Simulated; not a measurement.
**Ag under a change: uniaxial strain ε_zz = −3.00 %**

The reference is Ag in the fcc (Cu type) structure (space group Fm-3m, No. 225; a = 4.148 Å; relaxed with 0.1 eV smearing). Axes: x, y, z lie along the cube axes.

Modification: the cell is compressed by 3.00 % along z with no lateral relaxation; the atoms relax in the strained cell.

Computed with DFT with PBE, PAW potentials and a 420 eV plane-wave cutoff, no SOC. Settings: 27×27×27 k-points, 0.1 eV Fermi–Dirac smearing.

- Space group: I4/mmm (No. 139) (base Fm-3m (No. 225))
- Shortest interatomic distance: 5.461 bohr (base 5.543 bohr)
- Energy relative to the base (free energy F): +5.9 meV/atom
- Pressure (mean of the normal stresses, compression positive): 3.0 GPa (base 0.0 GPa)
- Band gap: zero (base zero)
- Stress (xx, yy, zz, yz, xz, xy; compression positive): (2.8, 2.8, 3.6, 0.0, 0.0, 0.0) GPa

Final structure:

```xyz
1
Lattice="0.0000 2.0742 2.0119 2.0742 0.0000 2.0119 2.0742 2.0742 0.0000" Properties=species:S:1:pos:R:3 pbc="T T T"
Ag     0.0000     0.0000     0.0000
```

Whether these cells are dynamically stable was not tested.
